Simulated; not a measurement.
C2/m GeAs under a change: pressure −1 GPa

Consider GeAs (space group C2/m, No. 12; a = 15.2306 Å, b = 3.8240 Å, c = 9.3930 Å, α = 90.00°, β = 99.33°, γ = 90.00°; the structure type of the known monoclinic GeAs, relaxed here; layered, with the b axis (Cartesian y) lying in the layers).

Perturbation: hydrostatic tension (pressure −1 GPa).

The values are results of PBEsol, scalar-relativistic without spin-orbit coupling, not measurements. k-mesh 7×7×3 (Γ-centred); smearing 0.05 eV (Fermi–Dirac).

```json
[
 {"quantity": "volume per atom", "base": "22.49 Å³", "changed": "23.45 Å³", "shift": "+0.96 Å³"},
 {"quantity": "density", "base": "5.45 g/cm³", "changed": "5.22 g/cm³", "shift": "-0.222 g/cm³"},
 {"quantity": "enthalpy H = E + PV relative to the base's energy", "base": "–", "changed": "-0.14 eV/atom", "shift": "–"},
 {"quantity": "band gap (upper bounds from the k-points searched: in the base the valence edge found is a saddle point, so the true band top lies elsewhere and the shift is uncertain)", "base": "0.17 eV", "changed": "0.21 eV", "shift": "+0.04 eV"}
]
```

Final structure:

```
CELL_PARAMETERS angstrom
      7.85071    -1.91227    -0.12360
      7.85071     1.91227    -0.12360
     -1.72032     0.00000     9.39876
ATOMIC_POSITIONS crystal
  Ge 0.62770 0.62770 0.92407
  Ge 0.37230 0.37230 0.07593
  Ge 0.74476 0.74476 0.78612
  Ge 0.25524 0.25524 0.21388
  Ge 0.06855 0.06855 0.59010
  Ge 0.93145 0.93145 0.40990
  As 0.03224 0.03224 0.83324
  As 0.96776 0.96776 0.16676
  As 0.34661 0.34661 0.81236
  As 0.65339 0.65339 0.18764
  As 0.65947 0.65947 0.54118
  As 0.34053 0.34053 0.45882
```

Load acts through the strain it causes; cell and atoms are relaxed under it. Whether these cells are dynamically stable was not tested. No dispersion term is included in the PBEsol runs. The zero or small gap of GeAs can change with the level of theory.
